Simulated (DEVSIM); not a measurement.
Structure: Pd/Ta2O5/SiO2/p-Si capacitor, at 250 K.

| layer (left to right) | material | thickness (nm) | Na (cm⁻³) |
|---|---|---|---|
| 1 | Ta2O5 | 10.0 | - |
| 2 | SiO2 | 0.790 | - |
| 3 | Si | 620 | 8.7e17 |

Metal gate on the left, work function 5.2 eV. Fixed charge at the semiconductor interface 4.7e11 cm⁻² (in units of +e); no interface traps.

The device is made up for the run: typed textbook-type constants, with dimensions and the other settings drawn at random. Values at 300 K; Nc and Nv go as T^1.5, mobilities as T to minus their exponent, the gap by Varshni's rule with the affinity fixed.

| parameter | Ta2O5 | SiO2 | Si |
|---|---|---|---|
| gap (eV) | 4.4 | 9 | 1.124 |
| affinity (eV) | 3.3 | 0.9 | 4.05 |
| permittivity | 24 | 3.9 | 11.7 |
| Nc (cm⁻³) | - | - | 2.86e19 |
| Nv (cm⁻³) | - | - | 3.1e19 |
| Varshni α (eV/K) | - | - | 0.000473 |
| Varshni β (K) | - | - | 636 |

Simulated with DEVSIM: 1D Poisson equation in equilibrium, Boltzmann statistics, complete ionisation; no quantum confinement or tunnelling. Metal contacts follow the ideal Schottky-Mott rule: no Fermi-level pinning, no interface dipoles.

The Ta2O5 thickness was swept, all else fixed.

```csv
Ta2O5 thickness (μm),threshold voltage (band bending 2φF) (V),capacitance of the dielectric stack (μF/cm²),minimum of the low-frequency capacitance (μF/cm²),flat-band voltage (V)
0.004,1.27,2.40,0.264,0.05
0.0055,1.31,2.05,0.254,0.05
0.007,1.34,1.79,0.251,0.04
0.0085,1.37,1.59,0.249,0.04
0.01,1.40,1.43,0.242,0.03
0.012,1.44,1.26,0.237,0.03
```

From the first row to the last the threshold voltage (band bending 2φF) goes from 1.27 to 1.44. From the first row to the last the capacitance of the dielectric stack goes from 2.40 to 1.26.
